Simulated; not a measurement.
Take PtS2 in the CdI2 type structure (space group P-3m1, No. 164; a = 3.5836 Å, c = 4.6568 Å; layered, stacked along the Cartesian z axis) as the base.

Method: PBE-D3(BJ) (PAW, spin-orbit coupling left out).

One change was made to it. Results:

```
quantity                base    after
-------------------  -------  -------
c/a ratio              1.299    1.291
lattice parameter a  3.584 Å  3.583 Å
```

Task: What was done to the base?
A) pressure 1.5 GPa
B) pressure 0.7 GPa
C) pressure 0.3 GPa
D) pressure 5 GPa

Result: C, pressure 0.3 GPa. For comparison, the c/a ratio in the other runs: pressure 0.7 GPa gives 1.281; pressure 5 GPa gives 1.225; pressure 1.5 GPa gives 1.265.

Load acts through the strain it causes; cell and atoms are relaxed under it. No phonon test of stability was made. No other phases were tried under pressure. All final runs are without spin polarisation.
